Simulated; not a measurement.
The parent structure is InP in the zinc blende structure (space group F-43m, No. 216).

Space group F-43m (No. 216); a = b = c = 5.9070 Å, α = β = γ = 90.00°

```csv
atom,site,symmetry,x,y,z
P,4c,-43m,0.2500,0.2500,0.2500
In,4a,-43m,0.0000,0.0000,0.0000
```
(The calculation used a cell of 2 atoms; values per cell refer to that cell.)

The other end (x = 1) is InAs in the zinc blende structure (space group F-43m, No. 216): 28.50 Å³/atom, gap 0.08 eV.

Level of theory: DFT with r2SCAN, PAW potentials and a 500 eV plane-wave cutoff, no SOC.

Before the change:

| Quantity | Value |
|---|---|
| Band gap | 1.03 eV |
| Shortest interatomic distance | 2.558 Å |
| Valence-band top at Γ | 0.00, 0.00, 0.00 eV |

Now apply this change: a fraction x = 0.5 of the P sites is given to As, ordered in a cell of 8 atoms (starting symmetry Pmn2_1) and fully relaxed.

Tabulated Pauling electronegativity and covalent radius: P 2.19, 1.07 Å; As 2.18, 1.19 Å.

Starting cell:

```
In2AsP
1.0
    0.00000    -3.00491    -3.00491
   -6.00982     0.00000     0.00000
    0.00000     6.00982    -6.00982
P As In
2 2 4
Cartesian
 -1.50246  -1.50246  -1.50246
 -4.50737   4.50737  -4.50737
 -1.50246   1.50246  -4.50737
 -4.50737   1.50246  -1.50246
  0.00000   0.00000   0.00000
 -3.00491   3.00491  -6.00982
  0.00000   3.00491  -3.00491
 -3.00491   0.00000  -3.00491
```

Q: Predict the new band gap.

A: The band gap decreases by 0.53 eV to 0.50 eV.

Q: How does this affect the shortest interatomic distance?

A: The shortest interatomic distance rises by 0.0026 Å (2.558 Å → 2.560 Å).

Q: How does this affect the valence-band top at Γ?

A: The valence-band top at Γ (three highest levels, from the VBM) changes from 0.00, 0.00, 0.00 eV to 0.00, -0.06, -0.06 eV.

These are small ordered cells, not random alloys; other orderings at the same x differ. Stability against distortions was not tested. The zero or small gap of InAs can change with the level of theory.
